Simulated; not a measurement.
Worked example: self-consistent single point of LaPt2 (Fd-3m, 6 atoms in the cell) in the unnamed code

Method of the run: PBEsol, PAW files made with PBE (plane waves; the unnamed code).

Input as run:

Unnamed-code input:
```yaml
crystal:
  lattice:
    - [0.000000, 3.916308, 3.916308]
    - [3.916308, 0.000000, 3.916308]
    - [3.916308, 3.916308, 0.000000]
  atoms:
    - { symbol: La, position: [0.500000, 0.500000, 0.500000] }
    - { symbol: La, position: [0.750000, 0.750000, 0.750000] }
    - { symbol: Pt, position: [0.125000, 0.125000, 0.125000] }
    - { symbol: Pt, position: [0.625000, 0.125000, 0.125000] }
    - { symbol: Pt, position: [0.125000, 0.125000, 0.625000] }
    - { symbol: Pt, position: [0.125000, 0.625000, 0.125000] }
basis:
  ecutwfc: 420.0 eV
kpoints:
  mp_grid: { grid: [7, 7, 7] }
hamiltonian:
  xc: pbesol
  pseudopotentials: { paw: { folder: ./paw }, kind: paw }
scf:
  occupations: { method: gaussian, width: 0.2 eV }
output:
  forces: true
  eigenvalues: true
  stress: true
```

Log, with long lists cut:

```
WARN dft: RAYON_NUM_THREADS=1 ignored (pool sized by the plan → 1); use --threads N
Pseudopotentials: kind: paw
Pseudopotential: La, paw, valence charge 11
Pseudopotential: Pt, paw, valence charge 18
Crystal: 6 atoms, lattice volume = 120.133 Å³
Basis set: ecut = 420 eV, 2397 PW (Γ), exchange–correlation on 80×80×80 points (8 copies of the dense FFT grid, shifted against one another)
Bands: 57, of which v1, the nominal top of the filled ones, is band 47 counted from 1 (46 counted from 0)
Symmetry: 48 space group operations
Space group: Fd-3m (ITA 227), of the structure as read, at distance tolerance 4.9e-5 Å
k-points: 20 of 343
PAW frozen core: La, regenerated for the run's functional, and the local potential with it
PAW frozen core: Pt, regenerated for the run's functional, and the local potential with it
Initial density: superposition of atomic densities (chi_scale 0.1, normalization cell, long waves kept (reshape's long-wave potential 0.00 eV rms))
Initial wavefunctions: pseudopotential atomic-orbital guess
Eigensolver: davidson
Functional: x = pbesol(κ = 0.804, μ = 0.12345679012345678), c = pbesol(β = 0.046)
SCF iter   1: F=—  HF=-61914.686607 eV  |F-HF|=—  |Δ(HF+E_count)|=         —  Δρ=7.24e-1  dr2=1.37e3  ethr=3.10e-3  ⟨swp⟩=4.0  Hψ=4356  notcnv=0
all-band conjugate gradients solve this SCF's bands
preconditioner: auto → Kerker (q_TF=auto, 2.619 Å⁻¹)
SCF iter   2: F=—  HF=-61876.717091 eV  |F-HF|=—  |Δ(HF+E_count)|=    3.80e1  Δρ=2.63e-1  dr2=1.59e2  ethr=3.10e-3  ⟨swp⟩=3.3  Hψ=8049  notcnv=0
automatic band count: the SCF goes on with 67 bands, as 57 were too few: the levels above may hold too much charge
SCF iter   3: F=—  HF=-61872.777626 eV  |F-HF|=—  |Δ(HF+E_count)|=    3.94e0  Δρ=1.14e-1  dr2=2.50e1  ethr=3.10e-3  ⟨swp⟩=2.0  Hψ=2334  notcnv=0  defer=35
SCF iter   4: F=—  HF=-61871.363399 eV  |F-HF|=—  |Δ(HF+E_count)|=    1.41e0  Δρ=3.82e-2  dr2=2.31e0  ethr=3.10e-3  ⟨swp⟩=2.8  Hψ=2458  notcnv=0  defer=28
SCF iter   5: F=—  HF=-61871.092734 eV  |F-HF|=—  |Δ(HF+E_count)|=   2.71e-1  Δρ=2.18e-2  dr2=7.76e-1  ethr=2.45e-3  ⟨swp⟩=2.3  Hψ=1811  notcnv=0  defer=31
SCF iter   6: F=—  HF=-61870.905913 eV  |F-HF|=—  |Δ(HF+E_count)|=   1.87e-1  Δρ=7.71e-3  dr2=1.11e-1  ethr=8.25e-4  ⟨swp⟩=2.8  Hψ=3035  notcnv=0  defer=60
SCF iter   7: F=—  HF=-61870.881029 eV  |F-HF|=—  |Δ(HF+E_count)|=   2.49e-2  Δρ=3.19e-3  dr2=2.00e-2  ethr=1.18e-4  ⟨swp⟩=2.5  Hψ=2031  notcnv=0  defer=86
SCF iter   8: F=—  HF=-61870.875970 eV  |F-HF|=—  |Δ(HF+E_count)|=   5.06e-3  Δρ=8.48e-4  dr2=1.69e-3  ethr=2.12e-5  ⟨swp⟩=2.2  Hψ=2128  notcnv=0  defer=132
SCF iter   9: F=—  HF=-61870.875643 eV  |F-HF|=—  |Δ(HF+E_count)|=   3.28e-4  Δρ=3.50e-4  dr2=2.72e-4  ethr=1.80e-6  ⟨swp⟩=1.9  Hψ=1724  notcnv=0  defer=136
SCF iter  10: F=—  HF=-61870.875567 eV  |F-HF|=—  |Δ(HF+E_count)|=   7.53e-5  Δρ=6.65e-5  dr2=9.20e-6  ethr=2.89e-7  ⟨swp⟩=2.0  Hψ=1904  notcnv=0  defer=136
SCF iter  11: F=—  HF=-61870.875568 eV  |F-HF|=—  |Δ(HF+E_count)|=   7.56e-7  Δρ=2.34e-5  dr2=1.06e-6  ethr=9.78e-9  ⟨swp⟩=2.0  Hψ=1855  notcnv=0  defer=153
SCF iter  12: F=-61870.875568 eV  HF=-61870.875568 eV  |F-HF|=5.09e-10  |Δ(HF+E_count)|=   2.82e-7  Δρ=9.18e-7  dr2=7.46e-10  ethr=1.06e-10  ⟨swp⟩=10.5  Hψ=7039  notcnv=0
SCF 1 converged in 12 iterations: F = -61870.875568 eV  dr2 = 7.46e-10
SCF converged after 12 iterations
Free energy (F): -61870.875568 eV
Harris-Foulkes:  -61870.875568 eV  (|F-HF|=5.09e-10)
Internal energy: -61870.831453 eV  (E = F + TS)
E sigma→0 (E₀):  -61870.853510 eV
Entropy (-TS):   -0.044115 eV (-7.353 meV/atom)
Fermi energy:    18.648756 eV
--- Per-component energies (eV) ---
  E_band       = -787.238415
  E_kinetic    = 2760.732559
  E_local      = -8685.320314  (includes V_loc(G=0)·N_el)
  E_nonlocal   = 1005.174532
  E_hartree    = 3470.925649
  E_xc         = -1210.690951
  E_vxc        = -1376.852261  (∫ρ·V_xc dr)
  E_paw        = -48042.768213  (= ΣΔE_a)
  E_vpaw       = -1432.830487  (= ΣTr[D̂ρ^β])
  E_aug_tail   = 0.004345  (compensation charges beyond the density's cutoff)
  E_ewald      = -11170.375257
  E_core_change = 1.486197  (= ΣΔE_core)
  E_smearing   = -0.044115  (= −TS)
  E_closure    = -0.000000  (closes the sum)
  Σ components = -61870.875568   (vs F -61870.875568, Δ=0.00e0)
--- Forces (eV/Å), atoms counted from 1 ---
  atom   1  La     0.00000000     0.00000000     0.00000000
   [... zero for the other atoms too ...]
  max |Σ_I F_I| component: 1.73e-18 eV/Å
--- Stress (GPa, compression-positive) ---
       -4.949725       0.000000      -0.000000
       -0.000000      -4.949725       0.000000
       -0.000000       0.000000      -4.949725
  P = ⅓ Tr σ = -4.9497 GPa (-49.497 kbar)
  The stress holds the Pulay correction. Without it, at fixed plane waves, as pw.x and ABINIT print it: P = -4.9872 GPa
--- Band table (eV; the first three rows and the last of 20) ---
  k-point 0: bands = ["-79.9911", "-79.9686", "-79.9686", "-79.9686", "-34.3964", "-34.1687", "-34.1687", "-34.1687", "-34.0887", "-34.0887", "-33.9521", "-33.9521", "-33.9521", "-33.9513", "-33.9513", "-33.9513", "-14.1545", "-13.7536", "1.7326", [...]
  k-point 1: bands = ["-79.9903", "-79.9695", "-79.9686", "-79.9686", "-34.3840", "-34.1664", "-34.1632", "-34.1632", "-34.0857", "-34.0857", "-33.9675", "-33.9602", "-33.9602", "-33.9518", "-33.9518", "-33.9513", "-14.1395", "-13.7690", "1.7188", [...]
  k-point 2: bands = ["-79.9881", "-79.9716", "-79.9686", "-79.9686", "-34.3535", "-34.1578", "-34.1512", "-34.1512", "-34.0743", "-34.0743", "-34.0081", "-33.9840", "-33.9840", "-33.9518", "-33.9518", "-33.9513", "-14.1004", "-13.8086", "1.6903", [...]
  k-point 19: bands = ["-79.9814", "-79.9783", "-79.9686", "-79.9686", "-34.2600", "-34.2148", "-34.1079", "-34.1040", "-34.0725", "-34.0570", "-34.0334", "-34.0245", "-33.9878", "-33.9877", "-33.9870", "-33.9614", "-13.9819", "-13.9279", "1.4881", [...]
```

The run converged in 12 iterations.

The starting cell comes from a database of computed structures (which also holds hypothetical and non-ambient phases and stackings), without a prior relaxation at this level. Its lattice was rescaled by a random factor within 2.5 % of one. Spin-orbit coupling is off. Spin polarisation is off. With a pressure of about -5 GPa the cell is away from its equilibrium volume at this level. The unnamed code's pressure includes its estimate of the finite-basis (Pulay) stress.
